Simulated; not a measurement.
Take Ag in the fcc (Cu type) structure (space group Fm-3m, No. 225; a = 4.149 Å; relaxed with 0.1 eV smearing) as the base. Axes: x, y, z lie along the cube axes.

Method: PBE, PAW, 420 eV (spin-orbit coupling left out), earlier PAW set.

Now apply this change: a pure shear with ε_yz = ε_zy = -0.0159, atoms relaxed at fixed cell.

Q: Predict the stress tensor and what it implies for the stiffness.

A: Stress of the strained cell less that of the base (GPa, compression positive):
```
    0.0     0.0     0.0
    0.0     0.1     1.3
    0.0     1.3     0.1
```

Then −Δσ/γ with γ = 2ε = -0.0318 gives secant stiffness values (nonlinear terms included at this strain): C44 ≈ 40 GPa.

Whether these cells are dynamically stable was not tested.
